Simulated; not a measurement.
**NbSi2, point defects**

Start from an 18-atom supercell of NbSi2 (space group P6_222, No. 180; a = 4.768 Å, c = 6.576 Å) at its relaxed geometry.

One neutral defect a cell, atoms relaxed at fixed cell.

All numbers come from PBEsol (PAW, no spin-orbit coupling), earlier PAW set.

| case | pressure | largest displacement of a host atom from its site in the perfect cell |
|---|---|---|
| perfect supercell | 0.0 GPa | – |
| Si on a Nb site (antisite) | 0.3 GPa | 0.37 Å |
| V on a Nb site | -3.7 GPa | 0.06 Å |
| Nb on a Si site (antisite) | 6.6 GPa | 0.76 Å |
| Pb on a Si site, unshaken start | 8.8 GPa | 0.16 Å |
| Al on a Si site | 2.0 GPa | 0.07 Å |

Other magnetic orders, which the real material may have, were not ruled out. In so small a cell the defect repeats every few ångströms: this is an ordered compound, not a dilute defect. Pb on a Si site started from the unshaken host positions; the other defects started slightly shaken. Starting moments died away, wholly or in part, for V on a Nb site; another magnetic solution may exist. Spin-polarised in the final run: V on a Nb site; the other runs are not. An odd electron count without spin: Nb5Si13, Nb7Si11 and Nb6AlSi11.
